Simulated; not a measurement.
By hand: energy of one form of Ru over another

Subject: the energy of one form of Ru over another. The value is E(A) − E(B), in meV per atom.

A: Ru (I4/mmm), 1 atom in the cell; this is a structure built by hand that this text hasn't matched to a measured one; spin state with PBE: net moment 0.6 μB a cell.
```
CELL_PARAMETERS angstrom
     -1.61896     1.61896     1.36841
      1.61896    -1.61896     1.36841
      1.61896     1.61896    -1.36841
ATOMIC_POSITIONS crystal
  Ru 0.00000 0.00000 0.00000
```

B: Ru (hcp, P6₃/mmc), 2 atoms in the cell; spin state with PBE: run without spin. Conventional cell: a = 2.722 Å, b = 2.722 Å, c = 4.294 Å, α = 90.00°, β = 90.00°, γ = 120.00°.

Setting: static, neutral cells (PAW) whose structures rest at the PBE level. The program runs with its default PAW set. Other levels take these structures. The lattices are those relaxed with PBE, so at other levels the solids can be strained, which adds to the spread. A dispersion term (D3(BJ), or D4 for r2SCAN) was computed beside these levels and is taken off wherever the name lacks it. No search over spin orders was made beyond those shown. No phonons were computed, so the higher form may be unstable once its symmetry is let go. The state moves with the level: A has a net moment of 0.9 μB with r2SCAN and 0.6 μB with PBE.

Total energies of the cells in eV, at zero smearing width. They compare only within one column; the weights balance every element.

```
cell            atoms  weight        r2SCAN    PBE+D3(BJ)
--------------  -----  ------  ------------  ------------
A: Ru (I4/mmm)      1      +2   -5890.23933   -5878.75617
B: Ru (hcp)         2      −1  -11781.39885  -11758.60678
```

r2SCAN: 2 × (-5890.23933) − (-11781.39885) = 0.920 eV; dividing by 2 atoms gives 460 meV/atom.

PBE+D3(BJ): 2 × (-5878.75617) − (-11758.60678) = 1.094 eV; dividing by 2 atoms gives 547 meV/atom.
